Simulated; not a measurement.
The parent structure is Tl$_{3}$VSe$_{4}$ (space group I-43m, No. 217; a cell from a computed database, its experimental status unchecked).

```
CELL_PARAMETERS angstrom
     -3.83018     3.83018     3.83018
      3.83018    -3.83018     3.83018
      3.83018     3.83018    -3.83018
ATOMIC_POSITIONS crystal
  V  0.00000 0.00000 0.00000
  Tl 0.50000 0.50000 0.00000
  Tl 0.00000 0.50000 0.50000
  Tl 0.50000 0.00000 0.50000
  Se 0.65709 0.65709 0.65709
  Se 0.34291 0.00000 0.00000
  Se 0.00000 0.00000 0.34291
  Se 0.00000 0.34291 0.00000
```

Cartesian axes are those of the cell as printed.

The values are results of PBEsol (plane waves to 420 eV, PAW, spin-orbit coupling left out), not measurements.

Before the change:

- Volume per atom: 28.09 Å³

It is then changed as follows: biaxial strain −1.10 %, plane normal [111], relaxed out of plane (Cartesian); in-plane vectors clamped, the third vector and the atoms free.

**Question.** Predict the new volume per atom.

**Answer.** The volume per atom falls by 0.14 Å³, from 28.09 Å³ to 27.95 Å³.

**Question.** Estimate the effect on the energy relative to the base.

**Answer.** The energy increases by 0.4 meV/atom.

**Question.** How does this affect the in-plane stress?

**Answer.** The mean in-plane stress (compression positive) comes out as +0.2 GPa.

Stability against distortions was not tested. Seeded moments were not kept for the base. The final runs are not spin-polarised.

The program is a code for electronic structure.
